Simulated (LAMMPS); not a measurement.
Consider a symmetric tilt boundary about [11-2] in Pt (fcc), boundary plane (5-12) of one grain on (-152) of the other (0 K).

All values are model results, not measurements: classical force field (static), pair style eam, the elements' _u3.eam files (universal-3 set of Foiles, Baskes and Daw), run in LAMMPS.

Starting crystal:

Space group Fm-3m (No. 225); a = 3.920 Å, b = 3.920 Å, c = 3.920 Å, α = 90.00°, β = 90.00°, γ = 90.00°

| atom | site | symmetry | x | y | z |
|---|---|---|---|---|---|
| Pt | 4a | m-3m | 0.0000 | 0.0000 | 0.0000 |

Estimate the excess volume, the boundary energy (lowest found), the disorientation (full cubic symmetry) for this model.

excess volume: 0.16 Å; boundary energy (lowest found): 0.779 J/m²; disorientation (full cubic symmetry): 36.87 °.
